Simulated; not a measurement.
Start of a relaxation of zinc blende GaP, (110) cell, strained to InP (held in plane at the lattice of InP):

```xyz
4
Lattice="4.2148 0.0000 0.0000 0.0000 5.9557 0.0000 0.0000 0.0000 3.6738" Properties=species:S:1:pos:R:3 pbc="T T T"
Ga     0.0000     0.0000     0.0000
P      2.1074     1.4889     0.0000
Ga     2.1074     2.9779     1.8369
P      0.0000     4.4668     1.8369
```

Computed with PBE (plane waves to 420 eV, PAW). Spin–orbit coupling is left out. Its k-point mesh 7×5×9, Fermi–Dirac width 0.01 eV.

Held fixed: cell quantities a, b, angles; free forces relaxed under 0.01 eV/Å.

Question: What does it relax into, and how much energy is released?

Answer: The energy falls by 0.067 eV, and the end has space group Imm2, which the start had and the run cannot lower.

```xyz
4
Lattice="4.2148 0.0000 0.0000 0.0000 5.9557 0.0000 0.0000 0.0000 3.7893" Properties=species:S:1:pos:R:3 pbc="T T T"
Ga     0.0000     0.0195     0.0000
P      2.1074     1.4694     0.0000
Ga     2.1074     2.9974     1.8947
P      0.0000     4.4473     1.8947
```
